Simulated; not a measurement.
Short convergence ladders for a (111) slab of CaF2 (cut from a parent of space group no. 225; 9 atoms in the cell)

```xyz
9
Lattice="3.8801 0.0000 0.0000 1.9401 3.3603 0.0000 0.0000 0.0000 21.9202" Properties=species:S:1:pos:R:3 pbc="T T T"
Ca     0.0000     0.0000     7.7920
Ca     1.9401     1.1201    10.9601
Ca     3.8801     2.2402    14.1282
F      3.8801     2.2402     7.0000
F      1.9401     1.1201     8.5840
F      0.0000     0.0000    10.1681
F      3.8801     2.2402    11.7521
F      1.9401     1.1201    13.3361
F      0.0000     0.0000    14.9202
```

Base method: PBE (plane waves, PAW).

Base settings: basis.ecutwfc = 420 eV; kpoints.mp_grid.grid = 7 7 1; hamiltonian.xc = pbe; hamiltonian.pseudopotentials = {kind: paw} (the program's default PAW files); scf.occupations.method = fermi_dirac; scf.occupations.width = 0.02 eV.

The count of work is k-points × plane waves × bands × iterations; it is no time. 

**The k-point mesh**

Only quantities that move along the ladder and can be compared are tabulated.

```csv
kpoints.mp_grid.grid,free energy less the last step's (meV/atom),largest difference of a force vector from the last step's (eV/Å),gap on the mesh (eV),count of work / last
2 2 1,6.38,0.026,6.590,0.054
3 3 1,0.07,0.001,6.656,0.081
4 4 1,0.11,0.000,6.600,0.11
5 5 1,-0.03,0.000,6.616,0.14
6 6 1,-0.01,0.000,6.600,0.19
7 7 1,-0.02,0.000,6.607,0.22
8 8 1,0.01,0.000,6.600,0.27
10 10 1,-0.01,0.000,6.600,0.38
11 11 1,0.00,0.000,6.603,0.43
13 13 1,-0.01,0.000,6.602,0.57
16 16 1,0.01,0.000,6.600,0.81
18 18 1,0.00,0.000,6.600,1.0
```

Coarsest kpoints.mp_grid.grid that holds the free energy within 2 meV/atom of the last step, with all finer ones: 3 3 1, at 0.081 of the last step's count of work; the step before is off by 6.4 meV/atom.

Coarsest kpoints.mp_grid.grid that holds the forces within 0.02 eV/Å of the last step, with all finer ones: 3 3 1, at 0.081 of the last step's count of work; the step before is off by 0.026 eV/Å.

The gap on the mesh jumps up and down from mesh to mesh; it is no smooth measure of convergence.

**The depth of the slab**

On the (111) slab of CaF2 (cut from a parent of space group no. 225; 3 atoms in the cell), and deeper slabs.

Surface energy = (E_slab − N e_bulk)/2A, with e_bulk from the bulk crystal on its finest mesh (256 k-points); errors per atom of slab and bulk, whose meshes differ, grow with N.

The mesh stays at the base's, so the ladder's end is converged at best in this setting alone.

Only quantities that move along the ladder and can be compared are tabulated.

```csv
atoms,unrelaxed surface energy (J/m²),gap on the mesh (eV),count of work / last
3,0.383,6.174,0.039
6,0.361,6.512,0.10
9,0.361,6.607,0.18
12,0.361,6.653,0.27
15,0.361,6.676,0.38
18,0.361,6.687,0.51
21,0.361,6.693,0.75
27,0.361,6.697,1.0
```

Smallest size that holds the unrelaxed surface energy within 0.01 J/m² of the last step, with all finer ones: 6, at 0.10 of the last step's count of work; the step before is off by 0.022 J/m².

Smallest size that holds the gap on the mesh within 0.1 eV of the last step, with all finer ones: 9, at 0.18 of the last step's count of work; the step before is off by 0.19 eV.

On the base run: the starting cell has typed, rounded lattice constants, without a prior relaxation at this level. The slab is cut from that crystal, and its faces are unrelaxed. Its lattice was rescaled by up to half a per cent. Spin polarisation is off, though cut faces can carry moments; a gap of a slab can lie between surface states.

Keys are those of the program.
